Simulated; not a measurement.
Base system: HgS (space group P3_221, No. 154; a = 4.139 Å, c = 9.408 Å; made of chains). Axes: x lies along a and z along c of the hexagonal cell.

Now apply this change: a pure shear with ε_xz = ε_zx = -0.0352; the atoms relax in the strained cell.

Levels (PAW): PBEsol (420 eV, spin-orbit coupling left out); r2SCAN (500 eV, no spin-orbit coupling); HSE06 (420 eV, scalar-relativistic without spin-orbit coupling).

At the geometry relaxed with PBEsol, these levels gave the following band gaps, in shuffled order: (a) 2.03 eV, (b) 1.16 eV, (c) 1.49 eV.

**Question.** Match each gap to its level.

**Answer.** (a) HSE06; (b) PBEsol; (c) r2SCAN.

Single points use the geometry relaxed with PBEsol. The hybrid gap comes from the SCF mesh plus the semilocal run's edge points and a few special points and is an upper bound. Spin-orbit coupling, missing from the scalar runs, can matter with Hg. Stability against distortions was not tested. No dispersion term is included in the PBEsol runs.
